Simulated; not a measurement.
For rock-salt YTe, LDA (plane waves, PAW) gives:

| Item | Result |
|---|---|
| equilibrium lattice constant a | 6.028 Å |

Question: What does r²SCAN+rVV10 (plane waves, PAW) give for the same quantity?

Answer: 
- lattice constant a: 6.139 Å (increases by 1.8 %)

Changes are worked out from the printed values.

Unless a cell is named, each level is at its own relaxed cell (LDA 27.39, r²SCAN+rVV10 28.92 Å³/atom).

Levels without +SOC leave out spin–orbit coupling, which shifts energies and cells of such heavy elements.

Caveats: the relaxation could not lower the start's symmetry, so the cell can be a saddle point above a distorted one (LDA, r²SCAN+rVV10). The program's density-functional and Hartree–Fock values are scalar-relativistic unless marked +SOC, with PAW data made under PBE.
